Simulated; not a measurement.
## Short convergence ladders for a (111) slab of Pd (cut from a parent of space group no. 225; 5 atoms in the cell)

```xyz
5
Lattice="2.7589 0.0000 0.0000 1.3794 2.3893 0.0000 0.0000 0.0000 23.0105" Properties=species:S:1:pos:R:3 pbc="T T T"
Pd     1.3794     0.7964     7.0000
Pd     2.7589     1.5929     9.2527
Pd     0.0000     0.0000    11.5053
Pd     1.3794     0.7964    13.7579
Pd     2.7589     1.5929    16.0105
```

Base method: PBE (plane waves, PAW).

Base settings: basis.ecutwfc = 420 eV; kpoints.mp_grid.grid = 12 12 1; hamiltonian.xc = pbe; hamiltonian.pseudopotentials = {kind: paw} (the program's default PAW files); scf.occupations.method = fermi_dirac; scf.occupations.width = 0.1 eV.

The count of work is k-points × plane waves × bands × iterations; it is no time. 

**The vacuum**

The mesh stays at the base's, so the ladder's end is converged at best in this setting alone.

Only quantities that move along the ladder and can be compared are tabulated.

```tsv
vacuum between outermost atoms (Å)	free energy less the last step's (meV/atom)	largest difference of a force vector from the last step's (eV/Å)	count of work / last
3.0	-103.36	0.678	0.25
4.0	-20.25	0.176	0.30
5.0	-2.71	0.026	0.36
6.0	-0.44	0.004	0.38
7.0	-0.11	0.001	0.41
8.0	-0.03	0.000	0.44
10.0	0.00	0.000	0.48
12.0	0.00	0.000	0.54
14.0	0.00	0.000	0.59
17.0	0.00	0.000	0.67
20.0	0.00	0.000	0.74
25.0	0.00	0.000	0.88
30.0	0.00	0.000	1.0
```

Smallest vacuum between outermost atoms (Å) that holds the free energy within 5 meV/atom of the last step, with all finer ones: 5.0, at 0.36 of the last step's count of work; the step before is off by 20 meV/atom.

Smallest vacuum between outermost atoms (Å) that holds the forces within 0.01 eV/Å of the last step, with all finer ones: 6.0, at 0.38 of the last step's count of work; the step before is off by 0.026 eV/Å.

**The plane-wave cutoff**

The mesh stays at the base's, so the ladder's end is converged at best in this setting alone.

Only quantities that move along the ladder and can be compared are tabulated.

| basis.ecutwfc | free energy less the last step's (meV/atom) | largest difference of a force vector from the last step's (eV/Å) | count of work / last |
|---|---|---|---|
| 210 eV | 8632.51 | 0.424 | 0.13 |
| 250 eV | 1802.19 | 0.267 | 0.18 |
| 295 eV | 240.15 | 0.014 | 0.20 |
| 355 eV | 10.22 | 0.000 | 0.28 |
| 420 eV | 3.07 | 0.002 | 0.35 |
| 505 eV | 0.73 | 0.001 | 0.45 |
| 630 eV | 0.27 | 0.000 | 0.65 |
| 840 eV | 0.00 | 0.000 | 1.0 |

Coarsest basis.ecutwfc that holds the free energy within 1 meV/atom of the last step, with all finer ones: 505 eV; the step before is off by 3.1 meV/atom.

Coarsest basis.ecutwfc that holds the forces within 0.02 eV/Å of the last step, with all finer ones: 295 eV, at 0.20 of the last step's count of work; the step before is off by 0.27 eV/Å.

On the base run: the starting cell has typed, rounded lattice constants, without a prior relaxation at this level. The slab is cut from that crystal, and its faces are unrelaxed. Its lattice was rescaled by up to half a per cent. Spin polarisation is off.

Keys are those of the program.
